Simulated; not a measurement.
**The (0001) surface of Ti3Al in its 1x1 cell (cut with top plane Al + 3 Ti, bottom plane Al + 3 Ti), outermost plane spacing 2.33 Å in the ideal cut**

Level of theory: r2SCAN, at the PBE geometry (plane waves to 500 eV, PAW).

Model: 24-atom slab, Al6Ti18, 11.6 Å thick at the start, 8x8x1 mesh, Fermi-Dirac 0.1 eV, dipole correction, single point; on the structure that PBE left under its start's symmetry; no spin, no spin-orbit, no U.

- surface energy (mean of both faces): 2.16 J/m²
- work function of the top face: 4.36 eV
- cost: around 5 core-minutes (rough)
